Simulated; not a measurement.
# Response to strain in SnO

Take SnO in the litharge type structure (space group P4/nmm, No. 129; layered, stacked along the Cartesian z axis) as the base.

```xyz
4
Lattice="3.7934 0.0000 0.0000 0.0000 3.7934 0.0000 0.0000 0.0000 4.7643" Properties=species:S:1:pos:R:3 pbc="T T T"
Sn     1.8967     0.0000     1.1462
Sn     0.0000     1.8967     3.6181
O      0.0000     0.0000     0.0000
O      1.8967     1.8967     0.0000
```

Cartesian axes are those of the cell as printed.

Strains are applied to the cell and any free atomic positions relax; under biaxial strain the out-of-plane vector relaxes too.

Calculations: Kohn–Sham DFT with the r2SCAN+rVV10 functional, run with PAW and 500 eV plane waves, spin-orbit coupling left out.

Before the change:

```
Item      Result
--------  ------
Band gap    zero
```

Problem. The aim is a band gap between 1.27 eV and 1.35 eV. Which of these changes reaches it?
(A) biaxial strain +1.21 %, plane normal [001]
(B) uniaxial strain ε_yy = +4.26 %
(C) biaxial strain −0.73 %, plane normal [001]
(D) isotropic strain +5.69 %

Solution. D, isotropic strain +5.69 %. It gives 1.32 eV; uniaxial strain ε_yy = +4.26 % gives 0.44 eV; biaxial strain +1.21 %, plane normal [001] gives 0.23 eV; biaxial strain −0.73 %, plane normal [001] gives zero. Changes not listed may reach it too

The k-mesh is Γ-centred, 9 × 9 × 7. It is coarse for the gapless case and misses the zone corner M, where unstrained SnO has its conduction band minimum, so gaps read on it can be too large. No phonon test of stability was made. The final runs are not spin-polarised. A zero or small gap of SnO can be the functional's error rather than a property of the material.
